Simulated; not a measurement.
Consider ZnF2 in the rutile structure (space group P4_2/mnm, No. 136; a = 4.8011 Å, c = 3.1749 Å). Axes: x, y, z lie along a, b, c of the conventional cell.

Now apply this change: a pure shear with ε_xz = ε_zx = 0.0100; the atoms relax in the strained cell.

All numbers come from PBE, scalar-relativistic without spin-orbit coupling.

Problem. Give the band edges at the high-symmetry points of the new zone, measured from its valence-band maximum.

Solution. 
```
point  valence edge (eV)  conduction edge (eV)
-----  -----------------  --------------------
Γ                  -0.03                  3.49
Z                  -0.32                  6.00
D                  -0.27                  6.83
B                  -0.32                  6.00
A                  -1.11                  8.09
E                  -0.03                  8.53
C₂                 -0.77                  7.92
Y₂                  0.00                  8.51
```

The gap is 3.49 eV, indirect, Y₂ → Γ.

Gaps are read on the SCF mesh and a high-symmetry path. Stability against distortions was not tested. k-point labels follow each cell's own Brillouin zone.
